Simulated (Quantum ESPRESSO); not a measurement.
# A self-consistent single point of RuAl (Pm-3m, 2 atoms in the cell) with Quantum ESPRESSO

Method: PBE, SSSP 1.1.2 efficiency (PBE) pseudopotentials (plane waves; Quantum ESPRESSO).

This input was run:

```fortran
&control
    calculation = 'scf'
    prefix = 'pwscf'
    outdir = './work'
    pseudo_dir = './'
    tprnfor = .true.
    tstress = .true.
/
&system
    ibrav = 0
    nat = 2
    ntyp = 2
    ecutwfc = 60
    ecutrho = 480
    occupations = 'smearing'
    smearing = 'fermi-dirac'
    degauss = 0.0073499
/
&electrons
    conv_thr = 1.0e-11
    mixing_beta = 0.5
/
ATOMIC_SPECIES
Al    26.9815  Al.pbe-n-kjpaw_psl.1.0.0.UPF
Ru   101.0700  Ru_ONCV_PBE-1.0.oncvpsp.upf
ATOMIC_POSITIONS angstrom
Al    1.4875250000    1.4875250000    1.4875250000
Ru    0.0000000000    0.0000000000    0.0000000000
K_POINTS automatic
9 9 9  0 0 0
CELL_PARAMETERS bohr
   5.6220297071     0.0000000000     0.0000000000
   0.0000000000     5.6220297071     0.0000000000
   0.0000000000     0.0000000000     5.6220297071
```

The program printed (abridged):

```
     file Al.pbe-n-kjpaw_psl.1.0.0.UPF: wavefunction(s)  3S 3P renormalized
     Message from routine setup:
     using ibrav=0 with symmetry is DISCOURAGED, use correct ibrav instead
     G-vector sticks info
     --------------------
     sticks:   dense  smooth     PW     G-vecs:    dense   smooth      PW
     Sum        1201     593    185                31463    11075    1935

     bravais-lattice index     =            0
     lattice parameter (alat)  =       5.6220  a.u.
     unit-cell volume          =     177.6967 (a.u.)^3
     number of atoms/cell      =            2
     number of atomic types    =            2
     number of electrons       =        19.00
     number of Kohn-Sham states=           14
     kinetic-energy cutoff     =      60.0000  Ry
     charge density cutoff     =     480.0000  Ry
     scf convergence threshold =      1.0E-11
     mixing beta               =       0.5000
     number of iterations used =            8  plain     mixing
     Exchange-correlation= PBE
                           (   1   4   3   4   0   0   0)

     crystal axes: (cart. coord. in units of alat)
               a(1) = (   1.000000   0.000000   0.000000 )
               a(2) = (   0.000000   1.000000   0.000000 )
               a(3) = (   0.000000   0.000000   1.000000 )

     reciprocal axes: (cart. coord. in units 2 pi/alat)
               b(1) = (  1.000000  0.000000  0.000000 )
               b(2) = (  0.000000  1.000000  0.000000 )
               b(3) = (  0.000000  0.000000  1.000000 )

     ./Al.pbe-n-kjpaw_psl.1.0.0.UPF
     Pseudo is Projector augmented-wave + core cor, Zval =  3.0
     Shape of augmentation charge: PSQ
     Using radial grid of 1135 points,  6 beta functions with:
     Q(r) pseudized with 0 coefficients

     ./Ru_ONCV_PBE-1.0.oncvpsp.upf
     Pseudo is Norm-conserving, Zval = 16.0
     Using radial grid of 1458 points,  6 beta functions with:

     atomic species   valence    mass     pseudopotential
     Al                3.00    26.98150     Al( 1.00)
     Ru               16.00   101.07000     Ru( 1.00)

     48 Sym. Ops., with inversion, found

   Cartesian axes

     site n.     atom                  positions (alat units)
         1        Al     tau(   1) = (   0.5000000   0.5000000   0.5000000  )
         2        Ru     tau(   2) = (   0.0000000   0.0000000   0.0000000  )

     number of k points=    35  Fermi-Dirac smearing, width (Ry)=  0.0073
                       cart. coord. in units 2pi/alat
        k(    1) = (   0.0000000   0.0000000   0.0000000), wk =   0.0027435
        k(    2) = (   0.0000000   0.0000000   0.1111111), wk =   0.0164609
        k(    3) = (   0.0000000   0.0000000   0.2222222), wk =   0.0164609
   [... 32 lines left out ...]

     Dense  grid:    31463 G-vectors     FFT dimensions: (  40,  40,  40)

     Smooth grid:    11075 G-vectors     FFT dimensions: (  27,  27,  27)

     Initial potential from superposition of free atoms

     starting charge      18.9972, renormalised to      19.0000

     Self-consistent Calculation

     iteration #  1     ecut=    60.00 Ry     beta= 0.50
     Davidson diagonalization with overlap
     ethr =  1.00E-02,  avg # of iterations =  4.2

     Threshold (ethr) on eigenvalues was too large:
     Diagonalizing with lowered threshold

     Davidson diagonalization with overlap
     ethr =  2.81E-04,  avg # of iterations =  2.0

     total energy              =    -228.13168599 Ry
     estimated scf accuracy    <       0.05111203 Ry

     iteration #  2     ecut=    60.00 Ry     beta= 0.50
     Davidson diagonalization with overlap
     ethr =  2.69E-04,  avg # of iterations =  2.0

     total energy              =    -228.13862329 Ry
     estimated scf accuracy    <       0.02354962 Ry

     iteration #  3     ecut=    60.00 Ry     beta= 0.50
     Davidson diagonalization with overlap
     ethr =  1.24E-04,  avg # of iterations =  2.0

     total energy              =    -228.14226648 Ry
     estimated scf accuracy    <       0.00195334 Ry

   [... 6 blocks of this kind left out ...]

     iteration # 10     ecut=    60.00 Ry     beta= 0.50
     Davidson diagonalization with overlap
     ethr =  8.33E-13,  avg # of iterations =  2.3

     total energy              =    -228.14247122 Ry
     estimated scf accuracy    <          2.9E-11 Ry

     iteration # 11     ecut=    60.00 Ry     beta= 0.50
     Davidson diagonalization with overlap
     ethr =  1.51E-13,  avg # of iterations =  2.2

     End of self-consistent calculation

          k = 0.0000 0.0000 0.0000 (  1365 PWs)   bands (ev):

   -55.2528 -25.1813 -25.1813 -25.1813   6.8671  12.9606  12.9606  16.7827
    16.7827  16.7827  22.8322  22.8322  22.8322  27.6905

          k = 0.0000 0.0000 0.1111 (  1370 PWs)   bands (ev):

   -55.2508 -25.2075 -25.1791 -25.1791   7.1062  13.0404  13.0448  16.4973
    16.4973  16.8122  21.7868  23.2981  23.2981  27.1834

   [... 33 blocks of this kind left out ...]

     the Fermi energy is    16.5666 ev

!    total energy              =    -228.14247122 Ry
     estimated scf accuracy    <          7.2E-13 Ry
     smearing contrib. (-TS)   =      -0.00406159 Ry
     internal energy E=F+TS    =    -228.13840963 Ry

     The total energy is F=E-TS. E is the sum of the following terms:
     one-electron contribution =     -67.15233442 Ry
     hartree contribution      =      43.79186522 Ry
     xc contribution           =     -22.65426114 Ry
     ewald contribution        =    -147.43246272 Ry
     one-center paw contrib.   =     -34.69121656 Ry

     convergence has been achieved in  11 iterations

     Forces acting on atoms (cartesian axes, Ry/au):

     atom    1 type  1   force =     0.00000000    0.00000000    0.00000000
     atom    2 type  2   force =     0.00000000    0.00000000    0.00000000

     Total force =     0.000000     Total SCF correction =     0.000000

          total   stress  (Ry/bohr**3)                   (kbar)     P=       61.11
   0.00041545   0.00000000   0.00000000           61.11        0.00        0.00
   0.00000000   0.00041545   0.00000000            0.00       61.11        0.00
   0.00000000   0.00000000   0.00041545            0.00        0.00       61.11

   JOB DONE.
```

The run converged in 11 iterations.

The starting cell has typed, rounded lattice constants, without a prior relaxation at this level. Its lattice was rescaled by up to half a per cent. Spin polarisation is off. With a pressure of about 6 GPa the cell is away from its equilibrium volume at this level.
